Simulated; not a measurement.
Given:

```yaml
crystal:
  lattice:
    - [3.96505, -0.01040, -0.01040]
    - [-0.01040, 3.96505, -0.01040]
    - [-0.01040, -0.01040, 3.96505]
  atoms:
    - { symbol: Ba, position: [0.50000, 0.50000, 0.50000] }
    - { symbol: Ti, position: [0.00000, 0.00000, 0.00000] }
    - { symbol: O, position: [0.50000, 0.00000, 0.00000] }
    - { symbol: O, position: [0.00000, 0.50000, 0.00000] }
    - { symbol: O, position: [0.00000, 0.00000, 0.50000] }
```

The numbers are results of PBEsol with spin-orbit coupling, rigid bands (plane waves, PAW), not measurements. Condition of this run: uniaxial stress along [111] of 2 GPa (compression positive) (the target of the relaxation). How the cell was made: cell and atoms relaxed with PBEsol, then loaded as said.

### Question
What conductivity effective mass do dilute electrons have at 300 K?

### Answer
0.71 mₑ.

### Question
What conductivity effective mass do dilute holes have at 300 K?

### Answer
1.85 mₑ.

### Question
And the band gap?

### Answer
1.79 eV at this level; semilocal functionals usually fall short of the measured gap.

Rigid bands, one relaxation time for all states, no polarons.

BaTiO3 under load (space group R-3m) is not the form stable at room temperature and pressure; it is the cubic paraelectric perovskite, slightly distorted by the load, with Ti held at the centre of its octahedron by symmetry. Without the ferroelectric displacement this static structure is unstable, and its gap and masses are not those of the ferroelectric phases.
